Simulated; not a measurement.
Consider Rh in the fcc (Cu type) structure (space group Fm-3m, No. 225; a = 3.8300 Å). Axes: x, y, z lie along the cube axes.

Calculations: PBE, no spin-orbit coupling.

Strains are applied to the cell and any free atomic positions relax; under biaxial strain the out-of-plane vector relaxes too.

One change was made to it. Results:

| quantity | base | after |
|---|---|---|
| energy relative to the base (free energy F) | 0 meV/atom | +18 meV/atom |
| pressure (mean of the normal stresses, compression positive) | 0.0 GPa | 6.7 GPa |
| shortest interatomic distance | 2.708 Å | 2.652 Å |

Problem. Which of these changes matches the shifts?
A) biaxial strain −2.85 %, plane normal [001], relaxed out of plane
B) biaxial strain −2.06 %, plane normal [001], relaxed out of plane
C) tensor shear ε_xz = +2.00 %
D) tensor shear ε_yz = +0.36 %

Solution. B, biaxial strain −2.06 %, plane normal [001], relaxed out of plane. For comparison, the energy relative to the base in the other runs: tensor shear ε_yz = +0.36 % gives +0.4 meV/atom; biaxial strain −2.85 %, plane normal [001], relaxed out of plane gives +35 meV/atom; tensor shear ε_xz = +2.00 % gives +13 meV/atom.

Without a gap, meshes like the base's 21×21×21 leave anisotropic stresses uncertain by several tenths of a GPa, and small strain energies with them. Stability against distortions was not tested. The final runs are not spin-polarised.
